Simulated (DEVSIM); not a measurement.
Structure: TiN/SiO2/p-Si capacitor, at 300 K.

```
layer (left to right)  material  thickness (nm)  Na (cm⁻³)
---------------------  --------  --------------  ---------
1                          SiO2            6.30          -
2                            Si            5200     1.2e16
```

Metal gate on the left, work function 4.7 eV. Fixed charge at the semiconductor interface 0 cm⁻² (in units of +e); no interface traps.

Constants are typed, rounded textbook-type inputs, not results; the design itself was drawn at random and stands for no fabricated device. Values at 300 K.

| parameter | SiO2 | Si |
|---|---|---|
| gap (eV) | 9 | 1.124 |
| affinity (eV) | 0.9 | 4.05 |
| permittivity | 3.9 | 11.7 |
| Nc (cm⁻³) | - | 2.86e19 |
| Nv (cm⁻³) | - | 3.1e19 |

Model (solved in DEVSIM): 1D Poisson equation in equilibrium, Boltzmann statistics, complete ionisation; no quantum confinement or tunnelling. Metal contacts follow the ideal Schottky-Mott rule: no Fermi-level pinning, no interface dipoles.

Q: Tabulate band edges, carrier densities and field at 0.3 V on the gate.

A: Energies count from the Fermi level of the right contact; mesh points crowd at the junctions.

```csv
x (μm),Ec (eV),Ev (eV),n (cm⁻³),p (cm⁻³),field (V/cm)
0.000,3.500,-5.500,< 1e2,< 1e2,120000
0.001237,3.515,-5.485,< 1e2,< 1e2,120000
0.003255,3.541,-5.459,< 1e2,< 1e2,120000
0.005211,3.565,-5.435,< 1e2,< 1e2,120000
0.006768,0.430,-0.694,1.7e12,6.9e7,42000
0.008812,0.439,-0.685,1.2e12,9.6e7,41000
0.01315,0.457,-0.667,6.1e11,1.9e8,40000
0.02882,0.518,-0.606,5.8e10,2.0e9,37000
0.05855,0.621,-0.503,1.1e9,1.1e11,32000
0.1256,0.793,-0.331,1400000,8.5e13,19000
0.2768,0.916,-0.208,12000,1.0e16,1300
0.8086,0.921,-0.203,9700,1.2e16,≈ 0
1.817,0.921,-0.203,9700,1.2e16,≈ 0
3.533,0.921,-0.203,9700,1.2e16,≈ 0
4.641,0.921,-0.203,9700,1.2e16,≈ 0
4.956,0.921,-0.203,9700,1.2e16,≈ 0
5.092,0.921,-0.203,9700,1.2e16,≈ 0
5.156,0.921,-0.203,9700,1.2e16,≈ 0
5.190,0.921,-0.203,9700,1.2e16,≈ 0
5.200,0.921,-0.203,9700,1.2e16,≈ 0
5.204,0.921,-0.203,9700,1.2e16,≈ 0
5.206,0.921,-0.203,9700,1.2e16,≈ 0
```
